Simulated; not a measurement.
## Response to strain in AlN

Consider AlN in the wurtzite structure (space group P6_3mc, No. 186; a = 3.130 Å, c = 5.018 Å). Axes: x lies along a and z along c of the hexagonal cell.

Strains are applied to the cell and any free atomic positions relax.

All numbers come from PBE (plane waves to 420 eV, PAW, no spin-orbit coupling).

Candidates:
(a) uniaxial strain ε_zz = +3.00 %
(b) uniaxial strain ε_zz = +0.60 %
(c) uniaxial strain ε_zz = +1.20 %

Notes on the quantities. energy relative to the base: free energy F.

Task: Estimate the energy of each relative to the relaxed, unstrained base, in meV/atom, and list them lowest first. The other cell strains are held at zero.

Result: (b) uniaxial strain ε_zz = +0.60 % (+0.4 meV/atom), (c) uniaxial strain ε_zz = +1.20 % (+1.7 meV/atom), (a) uniaxial strain ε_zz = +3.00 % (+10 meV/atom)

Whether these cells are dynamically stable was not tested.

The program is an electronic-structure code.
